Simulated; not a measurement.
Checking a run of the unnamed code on FeF3 (Fd-3m, 16 atoms in the cell). The aim is a self-consistent single point with DFT, PBEsol+U, plane waves, default PAW files made with PBE.

Cell that was meant: a = 7.3009 Å, b = 7.3009 Å, c = 7.3009 Å, α = 60.00°, β = 60.00°, γ = 60.00°.

Part of the input:

```yaml
  occupations:
    method: methfessel_paxton
    width: 0.1
  max_iter: 40
  convergence:
    dr2_threshold: 1.0e-22 eV
output:
  forces: true
  eigenvalues: true
```

The program printed (abridged):

```
WARN basis.ecutwfc = 420 eV, the default
WARN dft: RAYON_NUM_THREADS=1 ignored (pool sized by the plan → 1); use --threads N
   [... lines left out ...]
PAW frozen core: F, regenerated for the run's functional, and the local potential with it
Initial density: superposition of atomic densities (chi_scale 0.1, normalization cell, long waves kept (reshape's long-wave potential 0.39 eV rms))
Starting moments: Σ|m| = 16 μB on 4 of 16 sites
Initial wavefunctions: pseudopotential atomic-orbital guess
Eigensolver: davidson
Functional: x = pbesol(κ = 0.804, μ = 0.12345679012345678), c = pbesol(β = 0.046)
SCF iter   1: F=—  HF=-27433.927924 eV  |F-HF|=—  |Δ(HF+E_count)|=         —  Δρ=3.95e-1 (↑1.42e-1 ↓3.95e-1)  dr2=6.99e2  dr2_m=5.50e1  M=4.041 μB ∫|m|=4.307 μB  β_m=0.30  ethr=3.10e-3  ⟨swp⟩=5.6  Hψ=3299  notcnv=0  defer=32
all-band conjugate gradients solve this SCF's bands
preconditioner: auto → none
   [... lines left out ...]
SCF iter  24: F=—  HF=-27393.808771 eV  |F-HF|=—  |Δ(HF+E_count)|=  7.28e-12  S|Δr|=    0.00e0  Δρ=2.07e-13 (↑1.89e-13 ↓2.07e-13)  dr2=3.15e-22  dr2_m=3.60e-24  M=20.000 μB ∫|m|=20.027 μB  β_m=0.99  ethr=9.19e-19 (applied; sched 1.00e-12)  ⟨swp⟩=1.0 [...]
SCF iter  25: F=-27393.808771 eV  HF=-27393.808771 eV  |F-HF|=0.00e0  |Δ(HF+E_count)|=  7.28e-12  S|Δr|=    0.00e0  Δρ=7.19e-14 (↑7.19e-14 ↓2.43e-14)  dr2=1.13e-23  dr2_m=3.18e-24  M=20.000 μB ∫|m|=20.027 μB  ethr=1.00e-12  ⟨swp⟩=10.0  Hψ=2087  notcnv=0
SCF 1 converged in 25 iterations: F = -27393.808771 eV  dr2 = 1.13e-23
Stability not checked (fill_not_monotonic)
Magnetization: 20.0000 μB (84.0000 up, 64.0000 down)
Absolute magnetization: 20.0268 μB (∫|ρ↑−ρ↓|, with the PAW one-centre terms)
Spin contamination: 0.0092 ħ² per cell (⟨S²⟩ above its minimum at these occupations)
Per-site moments (μB) at R_I (Å): [(4.074068662158387, 0.7956375619810886), (4.074068662158386, 0.7956375619810885), (4.074068662158384, 0.7956375619810885), (4.074068662158387, 0.7956375619810885), (0.16107065715936852, 0.7956375619810888), [...]
   [... lines left out ...]
Free energy (F): -27393.808771 eV
Fermi energy:    1.172551 eV
   [... lines left out ...]
--- Stress (GPa, compression-positive) ---
        2.485427       0.000000       0.000000
       -0.000000       2.485427      -0.000000
        0.000000       0.000000       2.485427
  P = ⅓ Tr σ = 2.4854 GPa (24.854 kbar)
  The stress holds the Pulay correction. Without it, at fixed plane waves, as pw.x and ABINIT print it: P = 1.9084 GPa
Occupation matrices written to occupation_matrices
```

### Question
Can these results be used? Check the input.

### Answer
The results can be used, as those of the ferromagnetic state that was run and not of the magnetic ground state. The input holds a threshold far tighter than needed, beside a limit on iterations, which can do harm: each further decade of the residual costs iterations, and near the noise of double precision and of the grids the loop may never get there. Here it did none. The run converged in 25 iterations, and against the sound input the free energy is nearly the same (within 1 meV/atom), the pressure stays at 2.49 GPa, the largest force stays at 0.241 eV/Å, the gap on the mesh stays at 2.711 eV and the size of the net moment stays at 1.25 μB/atom. It cost iterations: the sound input took 15.

The sound input it was made from differs as follows (other fixes are possible):
```diff
-  max_iter: 40
-  convergence:
-    dr2_threshold: 1.0e-22 eV
```

With that input, the run converged in 15 iterations: free energy E − TS (on the zero of these files) -27393.8088 eV; top of the valence band (on the code's own zero) -0.19 eV; gap on the k-point mesh 2.71 eV; pressure 2.49 GPa; largest force (vector length) 0.241 eV/Å (DFT, PBEsol+U, plane waves, default PAW files made with PBE).

On the sound input: the starting cell comes from a database of published, mostly measured structures (it also holds non-ambient and calculated ones), without a prior relaxation at this level. The magnetic order is ferromagnetic, as in the typed start, whereas FeF3 is an antiferromagnet; other orders were not searched systematically. With U or open f shells several self-consistent states can exist. The program warned that, by what it read of turns of the moments, another magnetic order lies lower. The unnamed code's pressure includes its estimate of the finite-basis (Pulay) stress. Without the estimate this run gives 1.91 GPa.

These are the values that this program gave, and no reference: magnets with a U can end in a higher state.

Keys are those of the unnamed code.
